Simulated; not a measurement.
Band offset of GaAs/MgSe (110) on GaAs by the potential line-up, from a (110) superlattice of 7 layers of GaAs and 7 of MgSe (both in the zinc blende type), in-plane lattice that of GaAs; the cell holds Ga7As7Mg7Se7 (MgSe held in this type, which need not be the stable form); the substrate's cell, relaxed on its own mesh, departs from cubic by 0.1 %. Offsets are the edge of MgSe less that of GaAs.

Levels used, each named beside its values: PBE (plane waves to 420 eV, PAW); HSE06 (plane waves to 420 eV, PAW); HSE06 with spin-orbit coupling (plane waves to 420 eV, PAW). Geometries and values that name no level are of the first. Values not marked SOC have no spin–orbit coupling; PBE gaps are too small against experiment. Its k-point mesh 8×6×1, Fermi–Dirac width 0.01 eV. HSE06 ran on meshes of its own (4×3×1, 5×4×5, 4×3×4); its edges and gaps are taken over the mesh and over extra points off it, mostly where PBE has its edges.

| quantity (eV) | GaAs | MgSe |
|---|---|---|
| valence edge over the bulk's mean potential (HSE06) | 1.198 | 0.097 |
| conduction edge over the same (HSE06) | 2.193 | 3.475 |

In the superlattice the mean electrostatic potential energy in MgSe lies -0.521 eV against that in GaAs (PBE).

Problem. Work out the offsets and the type of alignment.

Solution. Valence: 0.097 − (1.198) + (-0.521) = -1.62 eV. Conduction: 3.475 − (2.193) + (-0.521) = +0.76 eV. The junction is type I (straddling).
